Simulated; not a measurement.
OH on the 1x1 (110) surface of bcc W, one in a 1x1 cell, started at the site 'bridge W-W (span 2.8 Å)'

Method: PBE (plane waves to 420 eV, PAW).

Slab: 4 W atoms a cell (6 atoms with the OH), 6.6 Å thick at the start under the adsorbate (thin: gaps and levels are the slab's own); k 12x12x1, smearing 0.1 eV, dipole-corrected; 2 atoms held, the rest relaxed; no symmetry held; no spin, no spin-orbit, no U, no dispersion correction. At the end it is bonded to 2 W. In PBE it is, or lies within 0.03 eV of, the lowest of the starts that converged.

The adsorption energy against H2O(g) − ½ H2(g) is -0.93 eV and the work function of the top face is 3.36 eV. The change of the work function comes out as -1.46 eV. The change of the step from the bottom to the top vacuum level, against the clean slab is -1.43 eV and the energy released by relaxation is 0.62 eV. The height of the binding atom over the mean of the host atoms within 0.3 Å of the top one is 1.673 Å. From the binding atom, the nearest W of the first, second and third layer down is at 2.17 Å (two W, periodic images of each other), 4.11 Å and 6.29 Å, the largest move of a host atom is 0.03 Å and the cost is roughly 4 core-minutes.

A negative adsorption energy means that the adsorbate is more stable on the surface than in its reference.
